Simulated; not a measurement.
**A computed series for Pb: response to strain**

Start from Pb in the fcc (Cu type) structure (space group Fm-3m, No. 225; relaxed with 0.1 eV smearing).

```xyz
1
Lattice="0.0000 2.4671 2.4671 2.4671 0.0000 2.4671 2.4671 2.4671 0.0000" Properties=species:S:1:pos:R:3 pbc="T T T"
Pb     0.0000     0.0000     0.0000
```

Cartesian axes are those of the cell as printed.

Strains are applied to the cell and any free atomic positions relax; under biaxial strain the out-of-plane vector relaxes too.

Calculations: PBEsol (plane waves to 420 eV, PAW, no spin-orbit coupling).

Notes on the quantities. pressure: mean of the normal stresses, compression positive.

```csv
change,shortest interatomic distance,ratio −ε⊥/ε∥,pressure
base,348.9 pm,–,0.0 GPa
"biaxial strain −2.08 %, plane normal [111], relaxed out of plane",341.6 pm,0.92,1.2 GPa
"biaxial strain −1.67 %, plane normal [111], relaxed out of plane",343.1 pm,0.92,1.0 GPa
"biaxial strain −1.25 %, plane normal [111], relaxed out of plane",344.5 pm,0.91,0.7 GPa
"biaxial strain −0.42 %, plane normal [111], relaxed out of plane",347.4 pm,–,[?]
"biaxial strain +0.42 %, plane normal [111], relaxed out of plane",[?],–,-0.2 GPa
"biaxial strain +1.25 %, plane normal [111], relaxed out of plane",347.7 pm,0.92,-0.6 GPa
"biaxial strain +1.67 %, plane normal [111], relaxed out of plane",347.3 pm,0.93,-0.7 GPa
"biaxial strain +2.08 %, plane normal [111], relaxed out of plane",346.8 pm,0.94,-0.9 GPa
"biaxial strain +2.50 %, plane normal [111], relaxed out of plane",346.4 pm,0.94,-1.0 GPa
```

Task: Some entries are withheld; estimate them.

Result: 
- biaxial strain −0.42 %, plane normal [111], relaxed out of plane, pressure: 0.2 GPa
- biaxial strain +0.42 %, plane normal [111], relaxed out of plane, shortest interatomic distance: 348.5 pm

Stability against distortions was not tested.

The program is a first-principles code.
